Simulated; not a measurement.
Input:

```xyz
2
Lattice="0.0000 2.2982 2.2369 2.2982 0.0000 2.2369 2.2982 2.2982 0.0000" Properties=species:S:1:pos:R:3 pbc="T T T"
Zn     0.0000     0.0000     0.0000
O      3.4473     3.4473     3.3554
```

Calculation: PBEsol with spin-orbit coupling, rigid bands (plane waves, PAW). Condition of this run: biaxial stress xx = yy = -1 GPa (compression positive) (the target of the relaxation). Geometry: cell and atoms relaxed with PBEsol, then loaded as said.

**Question.** Predict the electron conductivity mass (n e² τ/σ) at 300 K, by direction if it differs.

**Answer.** 0.140 (x), 0.140 (y), 0.129 (z) mₑ.

**Question.** What conductivity effective mass do dilute holes have at 300 K?

**Answer.** 1.57 (x), 1.57 (y), 1.24 (z) mₑ.

**Question.** And the band gap?

**Answer.** 0.54 eV at this level; semilocal functionals usually fall short of the measured gap.

Rigid bands, one relaxation time for all states, no polarons.

ZnO under load (space group I-4m2) is not the form stable at room temperature and pressure; it is a metastable, high-pressure, high- or low-temperature or hypothetical form.
